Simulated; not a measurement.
Consider ZnSe in the rock salt structure (space group Fm-3m, No. 225; a hypothetical phase, not in the database extracts checked).

ZnSe has the cubic space group Fm-3m (No. 225), the rock salt structure, Pearson symbol cF8. Conventional cell: a = 5.270 Å, b = 5.270 Å, c = 5.270 Å, α = 90.00°, β = 90.00°, γ = 90.00°. Zn on 4a has 6 Se at 2.635 Å (octahedral). Se on 4b sees 6 Zn at 2.635 Å (octahedral). (Neighbours: up to the widest gap in distance over summed covalent radii, below 1.35, at either atom; cation-cation and far metal-metal contacts left out.)
(The calculation used a cell of 2 atoms; values per cell refer to that cell.)

Levels (PAW): PBEsol (420 eV, spin-orbit coupling left out); r2SCAN (500 eV, spin-orbit coupling left out).

The geometry is relaxed with PBEsol.

```
Item               Value
---------------  -------
PBEsol pressure  0.0 GPa
```

With r2SCAN at the same geometry, the pressure goes from zero to 2.2 GPa.

Single points use the geometry relaxed with PBEsol. Their cutoffs differ, which shifts pressures a little. No phonon test of stability was made. The base started in Pnma and relaxed to Fm-3m at this level. All final runs are without spin polarisation. The zero or small gap of ZnSe can change with the level of theory.
